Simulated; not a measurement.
AlN (zinc blende; a metastable form), cell Al32N32, begun in the crystal structure [in the run: it stayed crystalline; mean temperature 1420 K (target 1400 K)]; MD at a mean temperature of 1420 K and a mean pressure of 0.4 GPa, 2.3 ps sampled (in preparation the cell's shape was held), k-points: Γ only, no spin polarisation or spin-orbit coupling.

Prepared at the same level. On the run's last frame a denser k-mesh moved the forces by 0.023 eV/Å rms, the static pressure by 0.21 GPa and the free energy by -15 meV/atom, which is about how far such values are converged. Warnings of the run: stress scf threshold loose, symmetry auto disabled.

### Question
What is the computed Kohn-Sham gap at the supercell's Γ point, along the run; first peak of g(Al-Al); first peak of g(Al-N) (PBE)?

### Answer

The Kohn-Sham gap at the supercell's Γ point, along the run comes out as mean 2.49 eV, spread 0.16, from 1.73 to 2.81 eV and the first peak of g(Al-Al) is 3.14 Å, height 6.1. The first peak of g(Al-N) is 1.90 Å, height 7.5.
